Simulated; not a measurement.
**How far PBE and PBEsol part for KCl, 7 layers**

Start from KCl in the rock salt structure (space group Fm-3m, No. 225; a = 6.3812 Å). Axes: x, y, z lie along the cube axes.

(Cell as relaxed with PBE.)

Levels (PAW): PBE (420 eV, no SOC); PBEsol (420 eV, no spin-orbit coupling).

Each level relaxes its own structure.

```tsv
base	PBE	PBEsol
volume per atom	32.48 Å³	30.43 Å³
lattice parameter a	6.381 Å	6.244 Å
band gap	5.05 eV	5.10 eV
```

One thing is altered: a free-standing slab of 7 layers (14 atoms, 2 a layer) is cut normal to the z axis, with 15 Å of vacuum and the in-plane cell held at bulk.

| quantity | PBE | PBEsol |
|---|---|---|
| band gap | 4.94 eV | (withheld) |
| shortest interatomic distance | 3.152 Å | (withheld) |
| shift of the gap caused by the change | -0.11 eV | (withheld) |
| excess energy per area of both faces (slab less bulk energy over the cell's area: twice a surface energy) | 0.24 J/m² | (withheld) |

Q: Given the PBE results, estimate those of PBEsol.

A: 
- band gap, PBEsol: 5.04 eV
- shortest interatomic distance, PBEsol: 3.087 Å
- shift of the gap caused by the change, PBEsol: -0.07 eV
- excess energy per area of both faces (slab less bulk energy over the cell's area: twice a surface energy), PBEsol: 0.26 J/m²

PBE's band gap lies 0.10 eV below PBEsol's; PBE's shortest interatomic distance lies 0.065 Å above PBEsol's (2.1 %); PBE's shift of the gap caused by the change lies 0.04 eV below PBEsol's; PBE's excess energy per area of both faces lies 0.02 J/m² below PBEsol's. Neither level is exact; PBEsol is the comparison here, not a measurement.

Slab and bulk use different k-meshes, which limits the precision of the excess energy. Whether these cells are dynamically stable was not tested.
